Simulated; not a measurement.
A computed series for ZrN: pressure series

The reference is ZrN in the rock salt structure (space group Fm-3m, No. 225; a = 4.586 Å).

Cell and atoms are relaxed at each pressure.

All numbers come from r2SCAN (PAW; 500 eV plane waves; no SOC).

Notes on the quantities. enthalpy: H = E + PV relative to the base's energy.

```
case              shortest interatomic distance       enthalpy
----------------  -----------------------------  -------------
base                                    2.293 Å              –
pressure −2 GPa                         2.299 Å  -0.15 eV/atom
pressure −1 GPa                         2.296 Å  -0.08 eV/atom
pressure 1.8 GPa                        2.288 Å  +0.13 eV/atom
pressure 4.2 GPa                              …  +0.31 eV/atom
pressure 9 GPa                          2.269 Å  +0.67 eV/atom
pressure 18 GPa                         2.247 Å  +1.31 eV/atom
pressure 30 GPa                               …  +2.15 eV/atom
pressure 45 GPa                               …  +3.16 eV/atom
pressure 60 GPa                         2.172 Å  +4.13 eV/atom
```

**Question.** Fill in the withheld entries from the trend.

**Answer.** 
- pressure 4.2 GPa, shortest interatomic distance: 2.281 Å
- pressure 30 GPa, shortest interatomic distance: 2.223 Å
- pressure 45 GPa, shortest interatomic distance: 2.196 Å

Load acts through the strain it causes; cell and atoms are relaxed under it. Whether these cells are dynamically stable was not tested. Competing high-pressure phases were not computed. The final runs are not spin-polarised. An odd electron count without spin: ZrN.
